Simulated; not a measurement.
SnO₂ under load (space group P4_2/mnm), PBE, rigid bands. Condition of this run: uniaxial stress along c of 2 GPa (compression positive) (the target of the relaxation). Band gap 1.06 eV, N_c = 2.07e18 cm⁻³ and N_v = 4.92e19 cm⁻³ at 300 K, conductivity masses along z (a = (4.78, 0.00, 0.00) Å; b = (0.00, 4.78, 0.00) Å; c = (0.00, 0.00, 3.19) Å) of 0.184 mₑ (electrons) and 2.06 mₑ (holes). Take k_BT = 0.02585 eV.

Task: A film of it is 8 nm thick, with its normal along the direction named. Estimate the confinement energies in an infinite well.

Result: ħ²π²/(2m t²) = 0.376 eV·nm²/(m/mₑ × t²) gives 31.9 meV for electrons and 2.85 meV for holes, so the gap would widen to about 1.09 eV. Finite barriers and nonparabolic bands lower this, and with several valleys or bands the heaviest mass along the normal sets the lowest level, not this average.

Task: Find the intrinsic carrier density and the intrinsic Fermi level.

Result: n_i = √(N_c N_v) exp(−E_g/2k_BT) = 1.01e19 × exp(−20.50) = 1.3e10 cm⁻³. The level lies (k_BT/2) ln(N_v/N_c) = 41 meV from mid-gap (positive towards the conduction band). Each 0.1 eV added to the gap lowers n_i by a factor of 6.9.

Task: What thermal injection velocity √(2k_BT/πm) limits a ballistic channel along the direction named?

Result: 1.25e7 cm/s for electrons and 3.75e6 cm/s for holes, a ratio of √(m_h/m_e) = 3.35, for dilute carriers.

Rigid bands with the computed gap, which PBE puts far too low for SnO₂, so the real intrinsic density is many orders of magnitude smaller; masses take one relaxation time for all states. Spin-orbit coupling is left out; where it splits the top of the valence band, N_v and the p-type Seebeck coefficient come out somewhat high without it. Geometry: cell and atoms relaxed with PBEsol.
